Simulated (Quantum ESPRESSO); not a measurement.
Output of a Quantum ESPRESSO run (abridged):

```
     Message from routine setup:
     using ibrav=0 with symmetry is DISCOURAGED, use correct ibrav instead
     G-vector sticks info
     --------------------
     sticks:   dense  smooth     PW     G-vecs:    dense   smooth      PW
     Sum        3769    1881    577               140051    49537    8117

     bravais-lattice index     =            0
     lattice parameter (alat)  =      16.4882  a.u.
     unit-cell volume          =    1449.4997 (a.u.)^3
     number of atoms/cell      =           20
     number of atomic types    =            3
     number of electrons       =       164.00
     number of Kohn-Sham states=           98
     kinetic-energy cutoff     =      40.0000  Ry
     charge density cutoff     =     320.0000  Ry
     scf convergence threshold =      1.0E-11
     mixing beta               =       0.7000
     number of iterations used =            8  plain     mixing
     Exchange-correlation= SLA  PW   PSX  PSC
                           (   1   4  10   8   0   0   0)

     crystal axes: (cart. coord. in units of alat)
               a(1) = (   0.958811  -0.284046   0.000000 )
               a(2) = (   0.958811   0.284046   0.000000 )
               a(3) = (  -0.067978   0.000000   0.593672 )

     reciprocal axes: (cart. coord. in units 2 pi/alat)
               b(1) = (  0.521479 -1.760277  0.059712 )
               b(2) = (  0.521479  1.760277  0.059712 )
               b(3) = ( -0.000000  0.000000  1.684433 )

     ./ta_pbesol_v1.uspp.F.UPF
     Pseudo is Ultrasoft + core correction, Zval = 13.0
     Using radial grid of  921 points,  7 beta functions with:
     Q(r) pseudized with  6 coefficients,  rinner =    1.300   1.300   1.300
                                                       1.300   1.300   1.300
                                                       1.300

     ./sn_pbesol_v1.4.uspp.F.UPF
     Pseudo is Ultrasoft + core correction, Zval = 14.0
   [... lines left out ...]
        14        O      tau(  14) = (   0.6525579   0.0251779   0.2908042  )
        15        O      tau(  15) = (   0.9078268  -0.0677507   0.4452538  )
        16        O      tau(  16) = (   0.9418160   0.0677507   0.1484179  )
        17        O      tau(  17) = (   1.7300036   0.0066467   0.2821662  )
        18        O      tau(  18) = (   0.1196392  -0.0066467   0.3115055  )
        19        O      tau(  19) = (   0.1536284   0.0066467   0.0146696  )
        20        O      tau(  20) = (   1.6960144  -0.0066467   0.5790021  )

     number of k points=    24  Fermi-Dirac smearing, width (Ry)=  0.0015
                       cart. coord. in units 2pi/alat
        k(    1) = (   0.0000000   0.0000000   0.0000000), wk =   0.0312500
        k(    2) = (   0.0000000   0.0000000   0.4211081), wk =   0.0625000
        k(    3) = (   0.0000000   0.0000000  -0.8422163), wk =   0.0312500
   [... 21 lines left out ...]

     Dense  grid:   140051 G-vectors     FFT dimensions: (  96,  96,  60)

     Smooth grid:    49537 G-vectors     FFT dimensions: (  72,  72,  40)

     Initial potential from superposition of free atoms

     starting charge     161.9958, renormalised to     164.0000

     negative rho (up, down):  3.809E-01 0.000E+00
     Self-consistent Calculation

     iteration #  1     ecut=    40.00 Ry     beta= 0.70
     Davidson diagonalization with overlap
     ethr =  1.00E-02,  avg # of iterations =  2.0

     negative rho (up, down):  3.858E-01 0.000E+00

     total energy              =   -1332.40542005 Ry
     estimated scf accuracy    <       8.98205001 Ry

     iteration #  2     ecut=    40.00 Ry     beta= 0.70
     Davidson diagonalization with overlap
     ethr =  5.48E-03,  avg # of iterations =  6.1

     negative rho (up, down):  3.879E-01 0.000E+00

     total energy              =   -1315.14729664 Ry
     estimated scf accuracy    <     159.76314578 Ry

     iteration #  3     ecut=    40.00 Ry     beta= 0.70
     Davidson diagonalization with overlap
     ethr =  5.48E-03,  avg # of iterations =  6.0

     negative rho (up, down):  3.889E-01 0.000E+00

     total energy              =   -1336.13787568 Ry
     estimated scf accuracy    <      21.45769435 Ry

   [... 14 blocks of this kind left out ...]

     iteration # 18     ecut=    40.00 Ry     beta= 0.70
     Davidson diagonalization with overlap
     ethr =  8.02E-13,  avg # of iterations =  2.0

     negative rho (up, down):  3.948E-01 0.000E+00

     total energy              =   -1337.46210376 Ry
     estimated scf accuracy    <          1.9E-11 Ry

     iteration # 19     ecut=    40.00 Ry     beta= 0.70
     Davidson diagonalization with overlap
     ethr =  1.00E-13,  avg # of iterations =  2.0

     negative rho (up, down):  3.948E-01 0.000E+00
     End of self-consistent calculation

          k = 0.0000 0.0000 0.0000 (  6211 PWs)   bands (ev):

   -56.7115 -56.7076 -56.7050 -56.7025 -23.3311 -23.3186 -23.3016 -23.2992
   -23.2556 -23.1754 -23.1487 -23.1482 -23.1468 -23.1274 -23.1213 -23.1115
    -9.6897  -9.6567  -9.6242  -9.5923  -9.5889  -9.4079  -9.3576  -9.3568
    -9.3409  -9.2185  -7.9353  -6.7890  -6.4270  -6.0920  -5.8610  -5.7036
    -5.6987  -5.4859  -5.0982  -5.0420  -5.0019  -4.9362  -4.5101  -4.0323
     3.4730   4.8696   4.8882   5.1388   5.3809   5.7642   5.8705   5.9156
     6.0962   6.1424   6.2345   6.6813   6.8102   7.2372   7.2898   7.4213
     7.5660   7.5940   7.7970   7.9455   7.9834   8.3432   8.4408   8.7058
     8.7565   8.9517   9.1154   9.3710   9.4574   9.5271   9.6721   9.9430
    10.0698  10.2804  10.6633  10.7536  10.7801  10.7932  10.9319  10.9505
    11.3755  11.6171  13.0558  13.3692  14.1483  14.4289  15.0995  15.3069
    15.6363  15.8421  16.2425  16.4352  16.4557  16.9085  16.9925  16.9961
    17.0859  17.8748

          k = 0.0000 0.0000 0.4211 (  6195 PWs)   bands (ev):

   -56.7105 -56.7068 -56.7060 -56.7032 -23.3103 -23.2960 -23.2858 -23.2786
   -23.2406 -23.1878 -23.1743 -23.1646 -23.1556 -23.1460 -23.1262 -23.1245
    -9.6790  -9.6478  -9.6259  -9.6068  -9.5446  -9.3974  -9.3660  -9.3606
    -9.3496  -9.2856  -7.6808  -6.6246  -6.3802  -6.2503  -5.8286  -5.6672
    -5.6012  -5.5833  -5.2793  -5.1746  -5.1281  -5.0092  -4.4670  -4.0994
     3.7985   4.7140   5.1132   5.2967   5.4870   5.5537   5.9212   6.1121
     6.2550   6.3841   6.5365   6.6268   6.7480   6.7644   7.1217   7.4841
     7.7540   7.7573   7.8706   8.1534   8.2158   8.3054   8.4465   8.7102
     8.7185   8.8527   8.9225   9.0560   9.2176   9.2606   9.7452   9.8239
     9.9124  10.1656  10.1903  10.4970  10.5027  10.6882  10.9308  11.0462
    11.2152  11.4447  13.6118  13.8342  14.4922  14.8967  14.9114  15.3815
    15.5171  15.9411  16.1341  16.3480  16.3623  16.7394  16.8273  17.2330
    17.4930  17.7996

   [... 22 blocks of this kind left out ...]

     the Fermi energy is    12.2824 ev

!    total energy              =   -1337.46210376 Ry
   [... lines left out ...]
     atom    9 type  3   force =    -0.00012123    0.00065270   -0.00288853
     atom   10 type  3   force =     0.00012123   -0.00065270    0.00288853
     atom   11 type  3   force =    -0.00304959    0.00116858   -0.00281454
     atom   12 type  3   force =     0.00304959   -0.00116858    0.00281454
     atom   13 type  3   force =     0.00304959    0.00116858    0.00281454
     atom   14 type  3   force =    -0.00304959   -0.00116858   -0.00281454
     atom   15 type  3   force =     0.00000000    0.00645465    0.00000000
     atom   16 type  3   force =     0.00000000   -0.00645465    0.00000000
     atom   17 type  3   force =    -0.00161657   -0.00049245   -0.00051614
     atom   18 type  3   force =     0.00161657    0.00049245    0.00051614
     atom   19 type  3   force =     0.00161657   -0.00049245    0.00051614
     atom   20 type  3   force =    -0.00161657    0.00049245   -0.00051614

     Total force =     0.015413     Total SCF correction =     0.000004

     negative rho (up, down):  3.948E-01 0.000E+00
          total   stress  (Ry/bohr**3)                   (kbar)     P=      -86.19
  -0.00055561   0.00000000  -0.00001592          -81.73        0.00       -2.34
   0.00000000  -0.00061396   0.00000000            0.00      -90.32        0.00
  -0.00001592   0.00000000  -0.00058823           -2.34        0.00      -86.53

   JOB DONE.
```

Q: Write an input that gives this output.

A: Other spellings and defaults could give the same log, and not every line can be read from it. The input that was run (DFT, PBEsol, plane waves, GBRV 1.5 ultrasoft (PBESOL) pseudopotentials):

```fortran
&control
  calculation = 'scf',
  prefix = 'Ta2SnO7',
  outdir = './out',
  pseudo_dir = './',
  tprnfor = .true.,
  tstress = .true.,
/
&system
  ibrav = 0,
  nat = 20,
  ntyp = 3,
  ecutwfc = 40,
  ecutrho = 320,
  occupations = 'smearing',
  smearing = 'fermi-dirac',
  degauss = 0.00147,
/
&electrons
  conv_thr = 1.0e-11,
  mixing_beta = 0.7,
/
ATOMIC_SPECIES
Ta   180.9479  ta_pbesol_v1.uspp.F.UPF
Sn   118.7100  sn_pbesol_v1.4.uspp.F.UPF
O     15.9990  o_pbesol_v1.2.uspp.F.UPF
ATOMIC_POSITIONS bohr
Ta   20.0587512759   -2.5485255771    7.8622846389
Ta   10.4385314254    2.5485255771    1.9262944860
Ta    9.8781114113   -2.5485255771    6.8205840484
Ta   20.6191712900    2.5485255771    2.9679950764
Sn   15.5288513577   -2.5554570271    2.4471447812
Sn   14.9684313436    2.5554570271    7.3414343436
O    23.5969685769   -0.8443255495    8.1950963291
O     6.9003141245    0.8443255495    1.5934827957
O     6.3398941103   -0.8443255495    6.4877723582
O    24.1573885910    0.8443255495    3.3008067667
O    10.1990854819   -0.4151376565    9.6891271610
O    20.2981972194    0.4151376565    0.0994519639
O    19.7377772053   -0.4151376565    4.9937415263
O    10.7595054960    0.4151376565    4.7948375985
O    14.9684313436   -1.1170874755    7.3414343436
O    15.5288513577    1.1170874755    2.4471447812
O    28.5246469126    0.1095918452    4.6524137723
O     1.9726357887   -0.1095918452    5.1361653526
O     2.5330558028    0.1095918452    0.2418757902
O    27.9642268985   -0.1095918452    9.5467033347
K_POINTS automatic
4 4 4  0 0 0
CELL_PARAMETERS angstrom
   8.3657950000    -2.4783550000     0.0000000000
   8.3657950000     2.4783550000     0.0000000000
  -0.5931230000     0.0000000000     5.1798930000
```

The starting cell comes from a database of computed structures (which also holds hypothetical and non-ambient phases and stackings), without a prior relaxation at this level. With a pressure of about -9 GPa the cell is away from its equilibrium volume at this level.
